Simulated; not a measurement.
Start from MgB$_{2}$ (space group P6/mmm, No. 191; a = 3.0632 Å, c = 3.4998 Å).

All numbers come from an electronic-structure code, PBEsol, PAW, cutoff 420 eV, without spin-orbit coupling.

One change was made to it. Results:

```csv
quantity,base,after
volume per atom,9.48 Å³,11.27 Å³
c/a ratio,1.143,1.413
```

**Question.** Which change produced these results?
A. Mg → Na
B. B → Be
C. Mg → Ca

**Answer.** A, Mg → Na. For comparison, the volume per atom in the other runs: B → Be gives 12.52 Å³; Mg → Ca gives 11.89 Å³.

Whether these cells are dynamically stable was not tested. As relaxed here, NaB2 and MgBe2 are hypothetical phases, not in the database extracts checked. For CaB2 in this form, whether it has been made was not checked. The final runs are not spin-polarised. An odd electron count without spin: NaB2. NaB2 and MgBe2 changed their c/a ratio markedly on relaxing, but kept the parent's space group P6/mmm and atomic sites.
